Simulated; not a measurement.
# SnO: energy against strain

SnO (litharge, P4/nmm, 17.516 Å³/atom at rest, c along z) under a strain ε along a (axis x), the other axes held. PBE-D3(BJ) in a plane-wave DFT program (PAW, default set), 420 eV, 12×12×10 Γ-centred mesh, Fermi-Dirac smearing 0.05 eV; ions are relaxed within the symmetry of each cell.

Here s stands for strain and y for E less E0.

```csv
strain (%),E less E0 (meV/atom)
-3.00,?
-1.20,0.80
-0.60,0.20
0.00,0.00
0.60,0.17
1.20,0.68
```

Problem. Using a parabola, estimate the missing y at s = -3.00 from the other rows, showing the fit.

Solution. Least squares gives y = 0.000 - 0.0450·s + 0.5139·s². Residuals (row less fit): 0.006, -0.012, 0.000, 0.012, -0.006; standard error 0.013 (degrees of freedom: 2). Twice the quadratic coefficient over the volume, 2 × 0.5139 meV × 10⁴ × 0.1602 / 17.516 Å³, is the elastic constant C11 = 94 ± 1.8 GPa. At the withheld row, y = 0.000 - 0.0450 × (-3.0) + 0.5139 × (-3.0)² = 4.760 meV/atom. The calculation gives 4.83 meV/atom, 0.070 meV/atom above the prediction (1.4 % of the range of y in the table). The row lies outside the fitted rows, so this is an extrapolation. From the scatter of the fitted rows alone, a prediction at this place has a standard error of 0.086 meV/atom, so the miss is 0.8 times that.

One order more, fitted to all 11 runs of the series, follows each within 0.01, so the series is smooth. The miss is no larger than the scatter of the fitted rows allows, so it can't be put down to a higher-order term alone. This level leaves no gap over 0.05 eV at strain -3.00, -1.20, -0.60, 0.00, 0.60, where the mesh may be coarse. Rows are the converged runs of the series near zero and its far end; series whose fitted rows scatter by over a few per cent of the range, as at a crossing or softening among them, aren't shown in this form. Most that stay on the fit to the last digits aren't either.
